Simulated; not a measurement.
Start of a relaxation of (InAs)4/(InSb)5 zinc blende (111) superlattice on InSb:

```
CELL_PARAMETERS angstrom
      4.69247     0.00000     0.00000
     -2.34624     4.06380     0.00000
      0.00000     0.00000    32.74251
ATOMIC_POSITIONS crystal
  In 0.00000 0.00000 0.00000
  As 0.00000 0.00000 0.07783
  In 0.33333 0.66667 0.10378
  As 0.33333 0.66667 0.18161
  In 0.66667 0.33333 0.20756
  As 0.66667 0.33333 0.28539
  In 0.00000 0.00000 0.31134
  As 0.00000 0.00000 0.38917
  In 0.33333 0.66667 0.41512
  Sb 0.33333 0.66667 0.50285
  In 0.66667 0.33333 0.53209
  Sb 0.66667 0.33333 0.61983
  In 0.00000 0.00000 0.64907
  Sb 0.00000 0.00000 0.73680
  In 0.33333 0.66667 0.76605
  Sb 0.33333 0.66667 0.85378
  In 0.66667 0.33333 0.88302
  Sb 0.66667 0.33333 0.97076
```

Computed with PBE (plane waves to 420 eV, PAW). No spin–orbit coupling. Its k-point mesh 9×9×1, Fermi–Dirac width 0.01 eV.

Held fixed: cell quantities a, b, angles; free forces relaxed under 0.02 eV/Å.

**Question.** What does it relax into, and how much energy is released?

**Answer.** The energy falls by 0.253 eV, and the end has space group P3m1, which the start had and the run cannot lower.

```
CELL_PARAMETERS angstrom
      4.69247     0.00000     0.00000
     -2.34624     4.06380     0.00000
      0.00000     0.00000    32.90205
ATOMIC_POSITIONS crystal
  In 0.00000 0.00000 0.99804
  As 0.00000 0.00000 0.07944
  In 0.33333 0.66667 0.10240
  As 0.33333 0.66667 0.18404
  In 0.66667 0.33333 0.20681
  As 0.66667 0.33333 0.28855
  In 0.00000 0.00000 0.31117
  As 0.00000 0.00000 0.39311
  In 0.33333 0.66667 0.41559
  Sb 0.33333 0.66667 0.50329
  In 0.66667 0.33333 0.53218
  Sb 0.66667 0.33333 0.61951
  In 0.00000 0.00000 0.64859
  Sb 0.00000 0.00000 0.73585
  In 0.33333 0.66667 0.76508
  Sb 0.33333 0.66667 0.85223
  In 0.66667 0.33333 0.88161
  Sb 0.66667 0.33333 0.96858
```
